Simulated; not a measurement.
Reference: InS (Pnnm), PBEsol, rigid bands (plane waves, PAW, scalar-relativistic); axes and stresses refer to this cell.

```
InS
1.0
    4.38108     0.00000     0.00000
    0.00000    10.67756     0.00000
    0.00000     0.00000     3.94976
In S
4 4
Cartesian
  1.66413   6.62134   1.97488
  2.71696   4.05621   1.97488
  3.85467   9.39499   0.00000
  0.52641   1.28256   0.00000
  2.23579   9.07240   1.97488
  2.14529   1.60516   1.97488
  0.04525   6.94394   0.00000
  4.33584   3.73362   0.00000
```

The Seebeck coefficient, p-type 1e19 cm⁻³ is 239 μV/K and the electron mass along x is 0.46 mₑ. The hole conductivity mass is 0.37 mₑ.

Change: spin-orbit coupling switched on. What happens to Seebeck coefficient, p-type 1e19 cm⁻³, electron mass along x, hole conductivity mass?

Seebeck coefficient, p-type 1e19 cm⁻³ moves little, to 239 μV/K; electron mass along x moves little, to 0.46 mₑ; hole conductivity mass moves little, to 0.37 mₑ.

Masses are for dilute carriers at 300 K, harmonic means over directions unless an axis is named. Seebeck coefficients are for the stated density at 300 K, with one relaxation time for all states and whether or not that doping can be reached. Spin-orbit coupling is left out unless a row names it; here it hardly changes the hole values.

Formula and space group known from diffraction (Crystallography Open Database), not checked to be the room-temperature form: InS (Pnnm).
